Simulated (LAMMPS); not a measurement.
Impacts of C atoms on a fresh (001) slab of C (diamond structure) at 300 K, 0° from the normal (azimuth 0°), up to 40 at each energy; slab depth and time followed grow with the energy.

Computed with classical MD, pair style tersoff/zbl, file SiC.tersoff.zbl; code LAMMPS.

```csv
energy (eV),vacant sites below 4 Å (per ion)
200,0.324
750,3.71
1000,4.88
```

### Question
Fit a power law, ln y = a + b ln x, to these rows (x is the first column, y the second) and predict the run at x = 300.

### Answer
Least squares gives a = -10.295 and b = 1.734. At x = 300 the fit predicts 0.669 per ion. The run itself gave 0.8 ± 0.2, so the fit is 15 % low, within the run's error.

Caution: the (001) face starts bulk-cut, without dimer rows.

Caution: depths under zero lie above the old surface, the extra atoms can include the ion, and sites are counted after a short relaxation.

Caution: no electronic stopping, which lengthens ranges.

Caution (1 of the 4 runs): some ions came near the held bottom, so the tail is cut.
